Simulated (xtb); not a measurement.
xtb 6.7.1, GFN2-xTB: Ba(Cl)(hfac)(tmeda), 40 atoms. The geometry is a generated start, not checked to be a minimum at this level.

```json
{
  "run_flags": "--grad",
  "method": "GFN2-xTB",
  "--acc": "1 (default)",
  "--etemp (K)": "300 (default)",
  "basis_functions": "121",
  "valence_electrons": "134"
}
```

One run each on 1 thread. Values of broydamp tried: 0.02, 0.05, 0.1, 0.2, 0.4 (default), 0.6, 0.8, 1.

Task: Which value of broydamp needs the fewest SCC iterations, and what happens away from it?

Result: Fewest SCC iterations: 0.4 (default) with 17. The count rises to 34 at 0.02. All converge to one solution.

| broydamp | SCC iterations | end |
|---|---|---|
| 0.02 | 34 | same solution |
| 0.05 | 29 | same solution |
| 0.1 | 24 | same solution |
| 0.2 | 20 | same solution |
| 0.4 (default) | 17 | same solution |
| 0.6 | 21 | same solution |
| 0.8 | 21 | same solution |
| 1 | 22 | same solution |
